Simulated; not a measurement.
Cell of AlN/Al0.25Ga0.75N wurtzite (10-10) superlattice on AlN (the alloy is one fixed pattern in a 16-atom cell, repeated, and so ordered), relaxed at this level with a, b, angles of the cell held:

```yaml
crystal:
  lattice:
    - [6.26046, 0.00000, 0.00000]
    - [0.00000, 5.01815, 0.00000]
    - [0.00000, 0.00000, 27.72206]
  atoms:
    - { symbol: Al, position: [0.00000, 0.99545, 0.99877] }
    - { symbol: Al, position: [0.50000, 0.99567, 0.99943] }
    - { symbol: N, position: [0.00000, 0.37618, 0.99820] }
    - { symbol: N, position: [0.50000, 0.37437, 0.00024] }
    - { symbol: Al, position: [0.24874, 0.49513, 0.03155] }
    - { symbol: Al, position: [0.75126, 0.49513, 0.03155] }
    - { symbol: N, position: [0.24930, 0.87594, 0.03152] }
    - { symbol: N, position: [0.75070, 0.87594, 0.03152] }
    - { symbol: Al, position: [0.24961, 0.99445, 0.09673] }
    - { symbol: Al, position: [0.75039, 0.99445, 0.09673] }
    - { symbol: N, position: [0.24938, 0.37598, 0.09672] }
    - { symbol: N, position: [0.75062, 0.37598, 0.09672] }
    - { symbol: Al, position: [0.00000, 0.49448, 0.12948] }
    - { symbol: Al, position: [0.50000, 0.49442, 0.12917] }
    - { symbol: N, position: [0.00000, 0.87596, 0.12947] }
    - { symbol: N, position: [0.50000, 0.87601, 0.12918] }
    - { symbol: Al, position: [0.00000, 0.99442, 0.19468] }
    - { symbol: Al, position: [0.50000, 0.99449, 0.19436] }
    - { symbol: N, position: [0.00000, 0.37601, 0.19466] }
    - { symbol: N, position: [0.50000, 0.37596, 0.19438] }
    - { symbol: Al, position: [0.25039, 0.49446, 0.22712] }
    - { symbol: Al, position: [0.74961, 0.49446, 0.22712] }
    - { symbol: N, position: [0.25062, 0.87598, 0.22713] }
    - { symbol: N, position: [0.74938, 0.87598, 0.22713] }
    - { symbol: Al, position: [0.25126, 0.99515, 0.29229] }
    - { symbol: Al, position: [0.74874, 0.99515, 0.29229] }
    - { symbol: N, position: [0.25070, 0.37596, 0.29233] }
    - { symbol: N, position: [0.74930, 0.37596, 0.29233] }
    - { symbol: Al, position: [0.00000, 0.49570, 0.32441] }
    - { symbol: Al, position: [0.50000, 0.49548, 0.32508] }
    - { symbol: N, position: [0.00000, 0.87440, 0.32360] }
    - { symbol: N, position: [0.50000, 0.87620, 0.32565] }
    - { symbol: Ga, position: [0.00000, 0.99733, 0.39088] }
    - { symbol: Al, position: [0.50000, 0.99721, 0.39084] }
    - { symbol: N, position: [0.00000, 0.38515, 0.38953] }
    - { symbol: N, position: [0.50000, 0.37269, 0.38968] }
    - { symbol: Ga, position: [0.25111, 0.49746, 0.42522] }
    - { symbol: Ga, position: [0.74889, 0.49746, 0.42522] }
    - { symbol: N, position: [0.25645, 0.88508, 0.42515] }
    - { symbol: N, position: [0.74355, 0.88508, 0.42515] }
    - { symbol: Ga, position: [0.25057, 0.99806, 0.49266] }
    - { symbol: Ga, position: [0.74943, 0.99806, 0.49266] }
    - { symbol: N, position: [0.24475, 0.38504, 0.49276] }
    - { symbol: N, position: [0.75525, 0.38504, 0.49276] }
    - { symbol: Al, position: [0.00000, 0.49803, 0.52650] }
    - { symbol: Ga, position: [0.50000, 0.49818, 0.52736] }
    - { symbol: N, position: [0.00000, 0.87128, 0.52693] }
    - { symbol: N, position: [0.50000, 0.88518, 0.52921] }
    - { symbol: Ga, position: [0.00000, 0.99813, 0.59361] }
    - { symbol: Al, position: [0.50000, 0.99801, 0.59431] }
    - { symbol: N, position: [0.00000, 0.38521, 0.59165] }
    - { symbol: N, position: [0.50000, 0.37113, 0.59395] }
    - { symbol: Ga, position: [0.24962, 0.49802, 0.62821] }
    - { symbol: Ga, position: [0.75038, 0.49802, 0.62821] }
    - { symbol: N, position: [0.25568, 0.88493, 0.62811] }
    - { symbol: N, position: [0.74432, 0.88493, 0.62811] }
    - { symbol: Ga, position: [0.25037, 0.99802, 0.69563] }
    - { symbol: Ga, position: [0.74963, 0.99802, 0.69563] }
    - { symbol: N, position: [0.24431, 0.38493, 0.69573] }
    - { symbol: N, position: [0.75569, 0.38493, 0.69573] }
    - { symbol: Al, position: [0.00000, 0.49799, 0.72954] }
    - { symbol: Ga, position: [0.50000, 0.49811, 0.73024] }
    - { symbol: N, position: [0.00000, 0.87112, 0.72990] }
    - { symbol: N, position: [0.50000, 0.88520, 0.73219] }
    - { symbol: Ga, position: [0.00000, 0.99816, 0.79650] }
    - { symbol: Al, position: [0.50000, 0.99800, 0.79735] }
    - { symbol: N, position: [0.00000, 0.38514, 0.79463] }
    - { symbol: N, position: [0.50000, 0.37124, 0.79692] }
    - { symbol: Ga, position: [0.24943, 0.49803, 0.83119] }
    - { symbol: Ga, position: [0.75057, 0.49803, 0.83119] }
    - { symbol: N, position: [0.25525, 0.88500, 0.83108] }
    - { symbol: N, position: [0.74475, 0.88500, 0.83108] }
    - { symbol: Ga, position: [0.24888, 0.99742, 0.89862] }
    - { symbol: Ga, position: [0.75112, 0.99742, 0.89862] }
    - { symbol: N, position: [0.24355, 0.38503, 0.89869] }
    - { symbol: N, position: [0.75645, 0.38503, 0.89869] }
    - { symbol: Al, position: [0.00000, 0.49717, 0.93300] }
    - { symbol: Ga, position: [0.50000, 0.49729, 0.93296] }
    - { symbol: N, position: [0.00000, 0.87264, 0.93417] }
    - { symbol: N, position: [0.50000, 0.88510, 0.93431] }
```

All values below come from PBE (plane waves to 420 eV, PAW). Spin–orbit coupling is left out. Its k-point mesh 4×5×1, Fermi–Dirac width 0.01 eV.

**Question.** Give the plane-averaged electrostatic potential energy of an electron along the normal (the smooth PAW potential), about its mean over the cell.

**Answer.** (z (Å), V (eV)): (0.000, -2.25); (0.289, -3.11); (0.578, -3.10); (0.866, -2.21); (1.299, 1.41); (1.588, 4.16); (1.877, 4.60); (2.166, 2.38); (2.455, -0.57); (2.743, -2.42); (3.032, -3.11); (3.465, -2.62); (3.754, -1.05); (4.043, 1.76); (4.332, 4.35); (4.620, 4.48); (4.909, 2.04); (5.198, -0.84); (5.631, -2.92); (5.920, -3.14); (6.209, -2.51); (6.497, -0.79); (6.786, 2.11); (7.075, 4.51); (7.508, 3.19); (7.797, 0.18); (8.086, -2.08); (8.374, -3.05); (8.663, -3.15); (8.952, -2.37); (9.241, -0.42); (9.674, 3.96); (9.963, 4.90); (10.251, 2.85); (10.540, -0.43); (10.829, -2.40); (11.118, -2.94); (11.406, -3.29); (11.840, -2.72); (12.128, -0.04); (12.417, 3.49); (12.706, 5.20); (12.995, 3.83); (13.283, 0.38); (13.572, -2.52); (14.005, -3.37); (14.294, -3.00); (14.583, -2.50); (14.872, -0.69); (15.161, 2.56); (15.449, 4.97); (15.738, 4.32); (16.171, -0.40); (16.460, -2.39); (16.749, -2.96); (17.038, -3.34); (17.326, -3.32); (17.615, -1.59); (17.904, 1.83); (18.337, 5.20); (18.626, 3.79); (18.915, 0.32); (19.203, -2.55); (19.492, -3.46); (19.781, -3.19); (20.070, -2.82); (20.503, -0.65); (20.792, 2.61); (21.080, 4.99); (21.369, 4.29); (21.658, 1.15); (21.947, -1.65); (22.380, -2.97); (22.669, -3.35); (22.957, -3.31); (23.246, -1.55); (23.535, 1.89); (23.824, 4.75); (24.112, 4.85); (24.546, 0.27); (24.834, -2.56); (25.123, -3.43); (25.412, -3.15); (25.701, -2.82); (25.989, -1.82); (26.278, 0.87); (26.711, 4.84); (27.000, 4.15); (27.289, 1.29); (27.578, -1.40)
